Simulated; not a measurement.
Symmetric slabs, relaxed from ideal cuts in 1x1 cells, of elemental solids: surface energy (J/m²) by functional, in the program (plane waves, PAW). All structures are PBE's; the other columns are single points with references at the same level. No spin-orbit coupling, Hubbard U or dispersion.

```json
[
 {"system": "hcp Re (11-20), ideal cut with outer spacing 1.39 Å", "PBE": "3.13", "LDA": "3.62", "PBEsol": "3.52", "RPBE": "2.92", "r2SCAN": "3.29"},
 {"system": "hcp Mg (10-10), ideal cut with outer spacing 0.92 Å", "PBE": "0.63", "LDA": "0.70", "PBEsol": "0.69", "RPBE": "0.58", "r2SCAN": "0.69"},
 {"system": "fcc Cu (221), ideal cut with outer spacing 0.60 Å", "PBE": "1.49", "LDA": "1.97", "PBEsol": "1.82", "RPBE": "1.27", "r2SCAN": "1.74"},
 {"system": "alpha gallium (101), ideal cut with outer spacing 0.53 Å", "PBE": "0.57", "LDA": "0.81", "PBEsol": "0.73", "RPBE": "0.45", "r2SCAN": "0.77"},
 {"system": "hcp Co, ferromagnetic (11-20), ideal cut with outer spacing 1.25 Å", "PBE": "2.49", "LDA": "3.18", "PBEsol": "2.93", "RPBE": "2.21", "r2SCAN": "–"},
 {"system": "bcc V (111), ideal cut with outer spacing 0.87 Å", "PBE": "2.71", "LDA": "2.97", "PBEsol": "2.93", "RPBE": "2.57", "r2SCAN": "2.94"},
 {"system": "hcp Mg (0001), ideal cut with outer spacing 2.59 Å", "PBE": "0.53", "LDA": "0.63", "PBEsol": "0.60", "RPBE": "0.46", "r2SCAN": "0.60"},
 {"system": "tetragonal indium (110), ideal cut with outer spacing 2.35 Å", "PBE": "0.34", "LDA": "0.55", "PBEsol": "0.49", "RPBE": "0.23", "r2SCAN": "0.39"},
 {"system": "bcc Ta (111), ideal cut with outer spacing 0.96 Å", "PBE": "2.74", "LDA": "3.01", "PBEsol": "2.98", "RPBE": "2.60", "r2SCAN": "2.97"},
 {"system": "bcc W (322), ideal cut with outer spacing 0.39 Å", "PBE": "3.56", "LDA": "3.93", "PBEsol": "3.88", "RPBE": "3.39", "r2SCAN": "3.85"},
 {"system": "bcc W (211), ideal cut with outer spacing 1.30 Å", "PBE": "3.45", "LDA": "3.84", "PBEsol": "3.78", "RPBE": "3.28", "r2SCAN": "3.74"},
 {"system": "hcp Ru (30-31), ideal cut with outer spacing 0.39 Å", "PBE": "3.03", "LDA": "3.63", "PBEsol": "3.46", "RPBE": "2.79", "r2SCAN": "3.26"}
]
```

The rows are a random draw from the class, without slabs that broke up, higher cuts of a face and adsorbates that left their site. Mean shift from PBE over these rows: LDA 0.35 J/m² (from 0.07 to 0.69, 12 rows); PBEsol 0.26 J/m² (from 0.07 to 0.44, 12 rows); RPBE -0.16 J/m² (from -0.28 to -0.05, 12 rows); r2SCAN 0.19 J/m² (from 0.05 to 0.29, 11 rows).

The program is a first-principles code.
